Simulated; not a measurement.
(Co,Rh)Si: CoRhSi₂

A 16-atom cell of (Co,Rh)Si started in the FeSi (B20) type structure, site fractions Co 0.500, Rh 0.500, short-range order -0.33 in the first shell of the mixed sites (0 is random, a negative value favours unlike neighbours), space group P2_1 at the end.

The mixing enthalpy is taken against the end members in the FeSi (B20) type type (which need not be the stable form of CoSi and RhSi), relaxed in the same cell and mesh.

Method: PBE (plane waves to 420 eV, PAW). Scalar-relativistic, without spin–orbit coupling; the runs are not spin-polarised. Its k-point mesh 7×6×6, Fermi–Dirac width 0.05 eV.

The volume per atom comes out as 12.11 Å³. The Co–Si bonds comes out as 2.443 Å on average, from 2.347 to 2.573 (28) and the Rh–Si bonds is 2.479 Å on average, from 2.395 to 2.558 (28). The mixing enthalpy per site of the mixed sublattice is 78 meV and the departure of the mean lattice parameter from Vegard's line is +0.4 %.

```xyz
16
Lattice="4.5804 0.0000 4.5606 -0.0205 4.5961 4.5811 -0.0205 -4.5961 4.5811" Properties=species:S:1:pos:R:3 pbc="T T T"
Co     3.9103    -1.6147     6.1730
Co     3.8898    -1.6147    10.7541
Rh     2.9453    -2.9580     8.4967
Rh     2.9453     1.6381     8.4967
Rh     1.5840    -0.6600     7.5166
Rh     1.6045    -0.6600     2.9355
Co     0.6394    -3.9127     5.2592
Co     0.6394     0.6834     5.2592
Si     0.6711     1.5712     2.9635
Si     0.6506     1.5712     7.5446
Si     1.4855    -1.5947     5.3139
Si     1.4855     3.0015     5.3139
Si     3.0438     0.7034    10.6994
Si     3.0643     0.7034     6.1183
Si     3.8787    -0.7268     8.4686
Si     3.8787     3.8693     8.4686
```
